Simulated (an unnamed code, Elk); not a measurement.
An Elk input for a self-consistent single point of KTaO3 (Pm-3m, 5 atoms in the cell) (DFT, PBEsol+U, all-electron FP-LAPW, Elk's shipped species files, default APW+lo basis):

```
tasks
  0

xctype
  22

rgkmax
  7.0

stype
  0

swidth
  0.0001

dft+u
  1 1   : dftu, inpdftu
  2 2  0.110248  0.000000   : is, l, U, J

scale
  7.549229101

avec
    1.0000000000    0.0000000000    0.0000000000
    0.0000000000    1.0000000000    0.0000000000
    0.0000000000    0.0000000000    1.0000000000

sppath
  './'

atoms
  3   : nspecies
  'K.in'   : spfname
  1   : natoms; atposl, bfcmt below
  0.5000000000  0.5000000000  0.5000000000    0.0 0.0 0.0
  'Ta.in'   : spfname
  1   : natoms; atposl, bfcmt below
  0.0000000000  0.0000000000  0.0000000000    0.0 0.0 0.0
  'O.in'   : spfname
  3   : natoms; atposl, bfcmt below
  0.0000000000  0.5000000000  0.0000000000    0.0 0.0 0.0
  0.5000000000  0.0000000000  0.0000000000    0.0 0.0 0.0
  0.0000000000  0.0000000000  0.5000000000    0.0 0.0 0.0

ngridk
  6 6 6
```

Task: Write the same calculation as an input for the unnamed code.

Result: One input that does it (others would too):

Unnamed-code input:
```yaml
# KTaO3
crystal:
  lattice:
    - [3.994880, 0.000000, 0.000000]
    - [0.000000, 3.994880, 0.000000]
    - [0.000000, 0.000000, 3.994880]
  atoms:
    - { symbol: K, position: [0.500000, 0.500000, 0.500000] }
    - { symbol: Ta, position: [0.000000, 0.000000, 0.000000] }
    - { symbol: O, position: [0.000000, 0.500000, 0.000000] }
    - { symbol: O, position: [0.500000, 0.000000, 0.000000] }
    - { symbol: O, position: [0.000000, 0.000000, 0.500000] }
basis:
  ecutwfc: 420.0
kpoints:
  mp_grid: { grid: [6, 6, 6] }
hamiltonian:
  xc: pbesol
  pseudopotentials: { paw: { folder: ./paw }, kind: paw }
  hubbard:
    sites:
      - { species: Ta, l: d, u_eff: 3.0 }
    projectors: ortho-atomic
scf:
  occupations: { method: fixed }
output:
  forces: true
  eigenvalues: true
  stress: true
```

Basis, cutoffs, solver keys and any potentials are the target program's own. This input uses DFT, PBEsol+U, plane waves, PAW files made with PBE. Both were run: gap on the mesh 2.462 eV in Elk and 2.487 in the unnamed code.

On the unnamed code: the starting cell comes from a database of computed structures (which also holds hypothetical and non-ambient phases and stackings), without a prior relaxation at this level. Spin-orbit coupling is off. Spin polarisation is off. The U value is a test value, and with U on an open shell several self-consistent states can exist.

On Elk: the starting cell comes from a database of computed structures (which also holds hypothetical and non-ambient phases and stackings), without a prior relaxation at this level. Spin-orbit coupling is off. Spin polarisation is off. The U value is a test value, and with U on an open shell several self-consistent states can exist. Values depend on the basis (sphere radii, cutoffs, local orbitals), which need not be converged.
